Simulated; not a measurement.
Effect of S on a Pb site (antisite), symmetric start on PbS

The reference is an 8-atom supercell of PbS in the rock salt structure (space group Fm-3m, No. 225; a = 6.0090 Å) at its relaxed geometry.

The change: one Pb atom is replaced by S, at fixed cell. Symmetry holds every atom of this small cell on its site, so the zero relaxation energy and displacements are forced and don't show how the host would relax around the defect.

Computed with PBE (PAW, spin-orbit coupling left out), earlier PAW set. k-mesh 4×4×4 (Γ-centred); smearing 0.01 eV (Fermi–Dirac).

```csv
quantity,base,changed,shift
pressure,0.1 GPa,-2.9 GPa,-3.07 GPa
energy gained by relaxation,–,0.00 eV,–
largest displacement of a host atom from its site in the perfect cell,–,0.00 Å,–
mean distance from the defect site to its nearest host atoms,3.00 Å,3.00 Å,0.00 Å
```

The magnetic state is the one reached from the starting moments; the real material's order can differ, and small cells can't hold many antiferromagnetic ones. In so small a cell the defect repeats every few ångströms: this is an ordered compound, not a dilute defect. The mesh was chosen for an insulator and is coarse for the gapless case. The defect started on the symmetric site and kept its symmetry, so it may sit on a saddle. The defect cell is spin-polarised and ends with 0.6 μB, a fractional moment that hangs on the mesh and smearing.
